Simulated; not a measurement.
Start from an 8-atom supercell of W in the bcc (W type) structure (space group Im-3m, No. 229; a = 3.184 Å) at its relaxed geometry.

Calculations: PBE/PAW, without spin-orbit coupling, earlier PAW set.

Before the change:

Mean distance from the defect site to its nearest host atoms: 2.76 Å
Pressure: -0.2 GPa

It is then changed as follows: one W atom is replaced by I, atoms relaxed at fixed cell, starting from a slightly rattled geometry.

**Question.** Predict the new mean distance from the defect site to its nearest host atoms (averaged over the closest shell only), pressure and largest displacement of a host atom from its site in the perfect cell.

**Answer.** The mean distance from the defect site to its closest shell of host atoms decreases by 0.07 Å, from 2.76 Å to 2.69 Å, but this shell now holds only four of the eight original neighbours: the other four move away by about as much, so the mean over all eight hardly changes; the pressure increases by 11.5 GPa, from -0.2 GPa to 11.3 GPa; the largest displacement of a host atom from its site in the perfect cell is 0.07 Å.

In so small a cell the defect repeats every few ångströms: this is an ordered compound, not a dilute defect. All final runs are without spin polarisation. The defect cell is not spin-polarised.
